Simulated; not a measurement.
NaZnSb (P4/nmm, No. 129, 6 atoms in the cell; start COD 7221369), treated with PBE (plane waves, PAW).

The run printed, among other lines:

```
Crystal: 6 atoms, lattice volume = 147.655 Å³
Basis set: ecut = 520 eV, 3959 PW (Γ), exchange–correlation on 72×72×120 points (8 copies of the dense FFT grid, shifted against one another)
Bands: 44, of which v1, the nominal top of the filled ones, is band 36 counted from 1 (35 counted from 0)
Symmetry: 16 space group operations
Space group: P4/nmm (ITA 129), of the structure as read, at distance tolerance 5.3e-5 Å
k-points: 140 of 1152
Initial density: superposition of atomic densities (chi_scale 0.1, normalization cell, long waves kept (reshape's long-wave potential 0.10 eV rms))
Functional: x = pbe(κ = 0.804, μ = 0.2195149727645171), c = pbe(β = 0.06672455060314922)
SCF iter   1: F=—  HF=-22583.053088 eV  |F-HF|=—  |Δ(HF+E_count)|=         —  Δρ=3.88e-2  dr2=4.15e0
SCF iter   2: F=—  HF=-22582.303378 eV  |F-HF|=—  |Δ(HF+E_count)|=   7.50e-1  Δρ=2.04e-2  dr2=1.61e0
  ...
SCF iter  14: F=—  HF=-22581.916639 eV  |F-HF|=—  |Δ(HF+E_count)|=   1.03e-9  Δρ=1.17e-6  dr2=1.49e-9
SCF iter  15: F=-22581.916639 eV  HF=-22581.916639 eV  |F-HF|=1.09e-10  |Δ(HF+E_count)|=  2.40e-10  Δρ=3.45e-7  dr2=1.58e-10
SCF 1 converged in 15 iterations: F = -22581.916639 eV  dr2 = 1.58e-10
SCF converged after 15 iterations
Free energy (F): -22581.916639 eV
Internal energy: -22581.910591 eV  (E = F + TS)
E sigma→0 (E₀):  -22581.913615 eV
Fermi energy:    7.277433 eV
--- Forces (eV/Å), atoms counted from 1 ---
  atom   1  Zn    -0.00000000     0.00000000    -0.00000000
  atom   2  Zn     0.00000000     0.00000000     0.00000000
  atom   3  Na    -0.00000000     0.00000000     0.03111855
  atom   4  Na     0.00000000     0.00000000    -0.03111855
  atom   5  Sb     0.00000000     0.00000000     0.15311239
  atom   6  Sb     0.00000000     0.00000000    -0.15311239
--- Stress (GPa, compression-positive) ---
        0.801759       0.000000      -0.000000
        0.000000       0.801759       0.000000
       -0.000000       0.000000       0.705150
  P = ⅓ Tr σ = 0.7696 GPa (7.696 kbar)
```

Q: Write an input file that could have produced this run (the log leaves some choices open).

A: Several could match; the one computed here: 
Input:
```yaml
crystal:
  lattice:
    - [4.44, 0.0, 0.0]
    - [0.0, 4.44, 0.0]
    - [0.0, 0.0, 7.49]
  atoms:
    - { symbol: Zn, position: [0.0, 0.0, 0.5] }
    - { symbol: Zn, position: [0.5, 0.5, 0.5] }
    - { symbol: Na, position: [0.5, 0.0, 0.153] }
    - { symbol: Na, position: [0.0, 0.5, 0.847] }
    - { symbol: Sb, position: [0.5, 0.0, 0.721] }
    - { symbol: Sb, position: [0.0, 0.5, 0.279] }
basis:
  ecutwfc: 520
  ecutrho_ratio: 4
  xc_grid: 2
kpoints:
  mp_grid: { grid: [12, 12, 8] }
hamiltonian:
  xc: pbe
  dispersion: none
  pseudopotentials: { paw: { folder: ./paw }, kind: paw }
scf:
  occupations: { method: fermi_dirac, width: 0.05 }
  convergence: { dr2_threshold: 0.0000000006 }
output:
  forces: true
  stress: true
  eigenvalues: true
```

Note: the file's cell can be that of a phase stable at another temperature. Note: cell and atoms aren't relaxed at this level (largest force component 0.15 eV/Å, pressure 0.8 GPa).

The program is a quantum-chemistry and plane-wave code.
